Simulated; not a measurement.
The parent structure is TiO$_{2}$ in the anatase structure (space group I4_1/amd, No. 141; a = 3.739 Å, c = 9.455 Å).

All numbers come from LDA, PAW, 420 eV (no spin-orbit coupling).

Strains are applied to the cell and any free atomic positions relax.

One change was made to it. Results:

```json
[
 {"quantity": "smallest direct gap", "base": "2.44 eV", "after": "2.33 eV"},
 {"quantity": "energy relative to the base (free energy F)", "base": "0 meV/atom", "after": "+20 meV/atom"},
 {"quantity": "pressure (mean of the normal stresses, compression positive)", "base": "0.00 GPa", "after": "-10.27 GPa"}
]
```

What was done to the base?
A) isotropic strain +3.00 %
B) isotropic strain +0.60 %
C) isotropic strain +1.80 %
D) isotropic strain +2.40 %
E) isotropic strain +1.20 %

C, isotropic strain +1.80 %. For comparison, the energy relative to the base in the other runs: isotropic strain +0.60 % gives +2.4 meV/atom; isotropic strain +1.20 % gives +9.2 meV/atom; isotropic strain +3.00 % gives +54 meV/atom; isotropic strain +2.40 % gives +35 meV/atom.

Whether these cells are dynamically stable was not tested. All final runs are without spin polarisation.
